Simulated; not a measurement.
A geometry from early in the relaxation of H2O on monolayer 1T SnS2, one in a 2x2 cell, started at the site 'top S'.

Host crystal: monolayer 1T SnS2, with a band gap (PBE, scalar-relativistic without spin-orbit coupling).

```xyz
15
Lattice="7.4023 0.0000 0.0000 -3.7011 6.4106 0.0000 0.0000 0.0000 22.0000" Properties=species:S:1:pos:R:3 pbc="T T T"
Sn     0.0036     0.0051    10.9240
Sn    -1.8544     3.2129    10.9246
Sn     3.6927    -0.0021    10.9734
Sn     1.8506     3.2053    11.0000
S     -0.0486     2.1336    12.3369
S     -1.8607     5.3518    12.4482
S      3.7043     2.1350    12.4552
S      1.8524     5.3508    12.4574
S      1.8824     1.0664     9.4897
S      0.0129     4.3060     9.4927
S      5.5138     1.0473     9.4808
S      3.6845     4.2671     9.5046
O      0.0353     2.1369    14.9890
H      0.6477     2.9024    14.9272
H      0.6487     1.3720    14.9233
```

Model: 15-atom slab, 3x3x1 mesh, Fermi-Dirac 0.01 eV, dipole correction, one frame; no symmetry held; no spin, no spin-orbit, no U.

**Question.** Which of the free atoms feel forces over three tenths of the largest with PBE with D3(BJ) dispersion, and what are they? Held atoms (counted from 1): 4.

**Answer.** 

```tsv
atom	Fx (eV/Å)	Fy	Fz
O13	0.81	-0.01	0.75
H15	-0.37	0.35	0.10
H14	-0.36	-0.34	0.11
```
